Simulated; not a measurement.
For NiTe2 (P-3m1, No. 164, 3 atoms in the cell; start mp-2578), LDA (PAW) gives:

* **lattice parameter a**: 3.802 Å
* **c axis length**: 5.096 Å
* **bulk modulus**: 69.6 GPa

Question: What does r²SCAN (PAW) give for the same quantities?

Answer: 
- lattice constant a: 3.863 Å (rises by 1.6 %)
- lattice parameter c: 5.418 Å (increases by 6.3 %)
- bulk modulus: 33.1 GPa (decreases by 52 %)

Changes are worked out from the printed values.

Unless a cell is named, each level is at its own relaxed cell (LDA 21.26, r²SCAN 23.35 Å³/atom).

Levels without +SOC leave out spin–orbit coupling, which shifts energies and cells of such heavy elements.

The crystal itself was run without spin with LDA, r²SCAN; a magnetic state was not tried in these runs.

Caveats: the bulk modulus is −V dP/dV from two relaxed cells at ±2 % in volume (LDA, r²SCAN); the relaxation could not lower the start's symmetry, so the cell can be a saddle point above a distorted one (LDA, r²SCAN). The program's density-functional and Hartree–Fock values are scalar-relativistic unless marked +SOC, with PAW data made under PBE.

A start named mp-… is a Materials Project structure, which need not be a measured phase.
